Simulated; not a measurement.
Start of a relaxation of Ga(P,As) alloy cell Ga8As3P5 (zinc blende start), prepared with a machine-learned potential:

```xyz
32
Lattice="-5.5949 5.5951 5.5944 5.5949 -5.5954 5.5947 5.5944 5.5949 -5.5947" Properties=species:S:1:pos:R:3 pbc="T T T"
Ga     5.6042     2.9076    -2.8007
Ga     5.5975    -0.1063     0.0008
Ga     5.6075    -2.8201     2.8015
Ga     2.8502     5.5554    -2.7293
Ga    -0.1199     0.0118     0.0018
Ga     2.7915     2.9075     0.0034
Ga     2.7930    -0.1105     2.7901
Ga     5.5371     2.8414     2.7325
Ga     2.8498    -2.7545     5.5297
Ga     0.0099     5.4863    -0.0004
Ga    -0.0573     2.8449     2.8592
Ga     2.8469     5.5479     2.8643
Ga     0.0131     0.0198     5.5937
Ga     2.7299     2.8412     5.6571
Ga    -2.8006     5.6082     2.6700
Ga    -2.6833     2.7847     5.5921
P      1.3947    -1.3859     4.2160
As     7.0184     1.3883     1.3894
P      1.3944     4.1825    -1.4206
P     -1.3738     1.3797     4.2024
As     1.3820     1.4095     1.4077
P      4.1957     4.2369     1.3846
As     4.1764     1.3911     4.2117
As    -4.1962     4.2076     4.1918
P     -1.3989     4.1806     1.3924
As     1.4143     6.9825     1.4083
P      1.4053     4.1851     4.1980
P      4.1956    -4.1785     4.1799
P      1.3721     1.4112     6.9813
P      4.1686     4.2055    -4.1872
As     4.1950     1.4071    -1.4046
P      4.2203    -1.4327     1.4168
```

Level of theory: PBE (plane waves to 420 eV, PAW). Scalar-relativistic, without spin–orbit coupling. Its k-point mesh 3×3×3, Fermi–Dirac width 0.01 eV.

Held fixed: nothing of the cell; free forces relaxed under 0.03 eV/Å.

### Question
What does it relax into, and how much energy is released?

### Answer
The energy falls by 0.122 eV, and the end has space group P1.

```xyz
32
Lattice="-5.5930 5.5931 5.5912 5.5929 -5.5935 5.5915 5.5919 5.5923 -5.5916" Properties=species:S:1:pos:R:3 pbc="T T T"
Ga     5.6008     2.8666    -2.7985
Ga     5.5958    -0.0670     0.0020
Ga     5.6064    -2.8202     2.8020
Ga     2.8260     5.5750    -2.7466
Ga    -0.0785     0.0147     0.0024
Ga     2.7905     2.8632     0.0038
Ga     2.7932    -0.0715     2.7866
Ga     5.5528     2.8224     2.7493
Ga     2.8266    -2.7736     5.5459
Ga     0.0101     5.5261    -0.0023
Ga    -0.0345     2.8230     2.8359
Ga     2.8228     5.5654     2.8431
Ga     0.0135     0.0173     5.5891
Ga     2.7490     2.8214     5.6347
Ga    -2.8013     5.6084     2.7068
Ga    -2.7237     2.7797     5.5889
P      1.3990    -1.3876     4.2028
As     7.0100     1.3885     1.3881
P      1.3984     4.1836    -1.4086
P     -1.3760     1.3883     4.2032
As     1.3805     1.4070     1.4074
P      4.1922     4.2305     1.3865
As     4.1741     1.3891     4.2040
As    -4.1936     4.2063     4.1860
P     -1.3986     4.1824     1.3857
As     1.4140     6.9813     1.4077
P      1.3970     4.1825     4.2042
P      4.1935    -4.1856     4.1834
P      1.3790     1.4075     6.9789
P      4.1703     4.2067    -4.1813
As     4.1941     1.4063    -1.4070
P      4.2178    -1.4343     1.4096
```
